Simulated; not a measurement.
Migration barriers of dopant-vacancy pairs in metallic hosts: PBE bands (plane waves to 420 eV, PAW, climbing-image NEB) beside the CHGNet universal potential on its own band (it has no charge state). Forward barriers of single hops that start with the dopant next to the vacancy, static nuclei, no finite-size correction. The rows are a random draw from the bands that converged and passed our checks of state and shape. Saddle orders were checked for a part of the study's bands only and are not shown. Vacancies start on their lattice site; split forms were not set up. Spin-orbit coupling is left out.

```csv
Defect,Route,"Hop (Å), direction in the unit cell","End over start, densest mesh run (eV)",Cell and PBE mesh,CHGNet k-points,PBE (eV)
"Ru-vacancy pair (Ru on Al, Al vacant) in fcc Al, charge 0",Ru changes places with the vacancy (Ru-vacancy distance between ideal sites 2.86 Å throughout),"3.25 along (0.00, 0.57, 0.57)",0.00,"32 sites, 3×3×3 shifted",none,1.85
"V-vacancy pair (V on Ru, Ru vacant) in hcp Ru, charge 0",V changes places with the vacancy (V-vacancy distance between ideal sites 2.72 Å throughout),"2.75 along (-1.01, 0.00, 0.00)",0.00,"36 sites, 2×2×2 shifted along c",none,1.58
"Al-vacancy pair (Al on Cu, Cu vacant) in fcc Cu, charge 0",a nearby Cu jumps into the vacancy (Al-vacancy distance between ideal sites 2.57 → 3.63 Å),"2.50 along (0.00, -0.48, 0.49)",-0.01,"32 sites, 3×3×3 shifted",none,0.71
"Al-vacancy pair (Al on Rh, Rh vacant) in fcc Rh, charge 0",Al changes places with the vacancy (Al-vacancy distance between ideal sites 2.71 Å throughout),"2.60 along (0.00, 0.48, 0.48)",0.00,"32 sites, 2×2×2 shifted",none,0.72
"Zr-vacancy pair (Zr on Cu, Cu vacant) in fcc Cu, charge 0",a nearby Cu jumps into the vacancy (Zr-vacancy distance between ideal sites 2.57 → 3.63 Å),"2.44 along (0.00, -0.45, 0.50)",0.42,"32 sites, 3×3×3 shifted",none,0.84
"Ir-vacancy pair (Ir on W, W vacant) in bcc W, charge 0",Ir changes places with the vacancy (Ir-vacancy distance between ideal sites 2.76 Å throughout),"2.69 along (0.49, 0.49, 0.48)",0.00,"36 sites, 2×2×3 shifted",none,1.08
"Zr-vacancy pair (Zr on Cu, Cu vacant) in fcc Cu, charge 0",a nearby Cu jumps into the vacancy (Zr-vacancy distance between ideal sites 2.57 → 5.13 Å),"2.38 along (0.00, -0.46, -0.46)",0.07,"32 sites, 3×3×3 shifted",none,0.71
"Si-vacancy pair (Si on Rh, Rh vacant) in fcc Rh, charge 0",Si changes places with the vacancy (Si-vacancy distance between ideal sites 2.71 Å throughout),"2.70 along (0.00, 0.50, 0.50)",0.00,"32 sites, 2×2×2 shifted",none,0.43
```

Task: What does CHGNet give for each row, and how does it differ from PBE over these rows?

Result: In the order of the rows: 0.58, 0.56, 0.55, 0.70, 0.70, 0.71, 0.53, 0.69 eV. Against PBE it lies higher in 1 of 8 rows and lower in 6 (differences over 0.07 eV). The mean difference is -0.36 eV (median -0.17) and the mean size 0.43 eV; the largest, -1.27 eV, is in row 1.
